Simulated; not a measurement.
Here is the system:

```
CELL_PARAMETERS angstrom
     -1.76151     1.76151     2.15579
      1.76151    -1.76151     2.15579
      1.76151     1.76151    -2.15579
ATOMIC_POSITIONS crystal
  Zr 0.00000 0.00000 0.00000
  H  0.75000 0.25000 0.50000
  H  0.25000 0.75000 0.50000
```

Calculation: PBEsol, DFPT electron-phonon coupling, linearised Boltzmann equation (plane waves, PAW, scalar-relativistic). How the cell was made: relaxed with this functional, without spin-orbit coupling.

**Question.** What phonon-limited resistivity does this give at 300 K?

**Answer.** 12.7 (x), 12.7 (y), 11.7 (z) μΩ·cm.

**Question.** And the electrons' mean free path at that temperature?

**Answer.** 16.9 (x), 16.9 (y), 17.4 (z) nm, weighted by the current that each state carries. Wires not much wider than this gain resistivity from their walls.

A metal at this level (no band gap). Only scattering by harmonic phonons is included (no impurities, grain boundaries, electron-electron scattering or thermal expansion). Spin-orbit coupling is left out. Halving the electron mesh (32x32x32) moves the resistivity by up to 7 % at 300 K, the mean free path by up to 5 %. Smearing 0.20 eV; phonons on a 6x6x6 q mesh, which this run doesn't test.

Formula and space group known from diffraction (Crystallography Open Database), not checked to be the room-temperature form: ZrH2 (I4/mmm).
